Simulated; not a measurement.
For MoSe2 (P6₃/mmc, No. 194; start mp-1018807; 2Ha stacking as in NbSe2, with Mo directly above Mo, not the common 2H polytype of MoSe2, which has Mo above Se in the same space group), PBE (PAW) gives:

| Property | Value |
|---|---|
| lattice parameter a | 3.320 Å |
| lattice parameter c | 15.614 Å |

### Question
What does PBE-D3(BJ) (plane waves, PAW) give for the same quantities?

### Answer

- lattice constant a: 3.285 Å (drops by 1.1 %)
- lattice parameter c: 12.823 Å (falls by 18 %)

Changes are worked out from the printed values.

Unless a cell is named, each level is at its own relaxed cell (PBE 24.85, PBE-D3(BJ) 19.98 Å³/atom).

Caveats: the relaxation could not lower the start's symmetry, so the cell can be a saddle point above a distorted one (PBE, PBE-D3(BJ)). The program's density-functional and Hartree–Fock values are scalar-relativistic unless marked +SOC, with PAW data made under PBE.

A start named mp-… is a Materials Project structure, which can be a computed phase never made.
